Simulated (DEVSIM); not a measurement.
**abrupt CdTe p-n junction**

Device: abrupt CdTe p-n junction, at 300 K.

```tsv
layer (left to right)	material	thickness (μm)	Nd (cm⁻³)	Na (cm⁻³)	τn (s)	τp (s)
1	CdTe	0.350	-	3.9e17	8.1e-9	8.1e-9
2	CdTe	42.0	2.3e17	-	8.1e-9	8.1e-9
```

Left contact: ohmic. Right contact: ohmic. Voltage is applied to the left contact. Recombination: SRH at mid-gap, radiative. Mobility is μmin + (μ − μmin)/(1 + (N/Nref)^α).

This is a model device: material constants are rounded textbook-type values typed into the input, and sizes, dopings and lifetimes were drawn at random. Values at 300 K.

| parameter | CdTe |
|---|---|
| gap (eV) | 1.5 |
| affinity (eV) | 4.28 |
| permittivity | 10.2 |
| Nc (cm⁻³) | 8e17 |
| Nv (cm⁻³) | 1.8e19 |
| μn (cm²/Vs) | 1000 |
| μp (cm²/Vs) | 80 |
| μn,min | 100 |
| μp,min | 10 |
| Nref,n | 1e17 |
| Nref,p | 1e17 |
| αn | 0.6 |
| αp | 0.6 |
| B (cm³/s) | 1e-10 |

Model (solved in DEVSIM): 1D drift-diffusion, Boltzmann statistics, complete ionisation; no tunnelling, impact ionisation, image-force lowering or self-heating.

| Item | Result |
|---|---|
| Potential step across the device at zero bias | 1.369 V |
| Largest field in the device at zero bias | 260000 V/cm |
| Dark forward voltage at 1 A/cm² | 1.127 V |
| Dark forward voltage at 100 A/cm² | 1.275 V |

Dark forward current:

(V (V), J (A/cm²)): (0.05, 6.2e-12); (0.20, 1.7e-10); (0.35, 3.4e-9); (0.45, 2.5e-8); (0.60, 5.0e-7); (0.75, 1.1e-5); (0.90, 0.00038); (1.00, 0.0093); (1.15, 2.4); (1.30, 160); (1.45, 600); (1.55, 950); (1.70, 1500); (1.85, 2000)
